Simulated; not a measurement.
Te on the P site (broken-bond start) (zinc-blende InP host)

Calculation: PBE, PAW (plane waves to 420 eV). The supercell holds 64 host sites (2×2×2 repeats of the unit cell), with a 2×2×2 shifted k-point sampling for the final energies. Sites at the start: the P site; started 0.95 Å off site, one bond broken. Finite-size correction: monopole term and site-potential alignment. Dielectric constants: PBE linear response of the host. Host gap at this level: 0.44 eV. Finite-size and sampling errors can reach tenths of an eV here. Levels are measured in PBE's own, too narrow, gap. Spin–orbit coupling is left out, which matters for these heavy elements. Each state is the lowest found from its start. In all three charge states the broken bond re-formed, leaving Te with four In neighbours at 2.87–2.89 Å.

Formation energies E_f are given with the Fermi level at the valence-band maximum. Chemical conditions: In-rich (Δμ(P) = -0.49 eV, Δμ(Te) = -0.66 eV, bounded by In4Te3 (Pnnm); only phases computed here count, gases as isolated molecules at 0 K); P-rich (Δμ(P) = 0.00 eV, Δμ(Te) = -0.13 eV, bounded by In2Te5 (P1); only phases computed here count, gases as isolated molecules at 0 K). Reference phases: P: black phosphorus, Te: trigonal Te.

Charges from +1 to −1 were run; one beyond them could lie lower near a band edge.

```tsv
charge	moment (μB)	largest move off a lattice site (Å)	image correction with alignment (eV)	E_f, In-rich (eV)	E_f, P-rich (eV)
+1	not spin-polarised	0.29	0.24	-0.28	-0.33
0*	quenched	0.30	–	–	–
−1*	not spin-polarised	0.31	–	–	–
```

* At this level the carrier isn't localised at the defect: at charge 0 electrons occupy the conduction band; at charge −1 electrons occupy the conduction band. Such a state is shallow or no state of the defect, and this cell gives it no level.

Starting moments that weren't kept: charge 0 began with 1 μB and ended with 0.0.
